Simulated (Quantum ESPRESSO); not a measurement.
Troubleshooting Quantum ESPRESSO: a failed run on the (110) slab of PbSe (cut from a parent of space group no. 225; 16 atoms in the cell). The aim is a self-consistent single point with DFT, PBE, plane waves, GBRV 1.5 ultrasoft (PBE) pseudopotentials.

Cell that was meant: a = 6.2101 Å, b = 8.7824 Å, c = 16.5567 Å, α = 90.00°, β = 90.00°, γ = 90.00°.

Part of the input:

```fortran
   ibrav = 0
   nat = 16
   ntyp = 2
   ecutwfc = 40.0
   ecutrho = 200
   occupations = 'smearing'
   smearing = 'fd'
[...]
Se    0.00000000    0.53033003    1.50901166
Se    0.50000000    0.88388339    1.86095531
Se    0.50000000    0.17677668    1.86095531
Se    0,00000000    1,23743675    1,50901166
K_POINTS {automatic}
3 2 1  0 0 0
CELL_PARAMETERS {angstrom}
```

The program printed (abridged):

```
     This program is part of the open-source Quantum ESPRESSO suite
     for quantum simulation of materials; please cite

[eval_infix.c] A parsing error occurred
helper string:
0,00000000
error code:
Error: invalid token: ,

 %%%%%%%%%%%%%%%%%%%%%%%%%%%%%%%%%%%%%%%%%%%%%%%%%%%%%%%%%%%%%%%%%%%%%%%%%%%%%%
     Error in routine card_atomic_positions (1):
     Error while parsing atomic position card.
 %%%%%%%%%%%%%%%%%%%%%%%%%%%%%%%%%%%%%%%%%%%%%%%%%%%%%%%%%%%%%%%%%%%%%%%%%%%%%%

     stopping ...
```

Q: Read the log: what does the program object to, and what is the fix?

A: The fault is decimal commas. The program does not read a comma as a decimal mark. To fix it, use decimal points. The program stopped before any SCF iteration.

An input that runs soundly differs in these lines (not the only fix; some lines may just follow from the change or write a value another way):
```diff
-   ecutwfc = 40.0
+   ecutwfc = 40
-Se    0,00000000    1,23743675    1,50901166
+Se    0.00000000    1.23743675    1.50901166
```

With that input, the run converged in 19 iterations: free energy E − TS -22620.0361 eV; top of the valence band (on the code's own zero) 1.53 eV; gap on the k-point mesh 1.16 eV; pressure averaged over the cell with its vacuum -1.38 GPa; largest force (vector length) 1.022 eV/Å (DFT, PBE, plane waves, GBRV 1.5 ultrasoft (PBE) pseudopotentials).

On the sound input: the starting cell comes from a database of computed structures (which also holds hypothetical and non-ambient phases and stackings), without a prior relaxation at this level. The slab is cut from that crystal, and its faces are unrelaxed. Its lattice was rescaled in the plane by a random factor within 2.5 % of one. Spin-orbit coupling is off. Spin polarisation is off, though cut faces can carry moments; a gap of a slab can lie between surface states. The 3 × 2 × 1 mesh also misses the zone edge along a, onto which the bulk's band edges (at L) project, so the slab's true gap at this level is probably smaller than the one on the mesh. Forces in this geometry exceed 1 eV/Å.
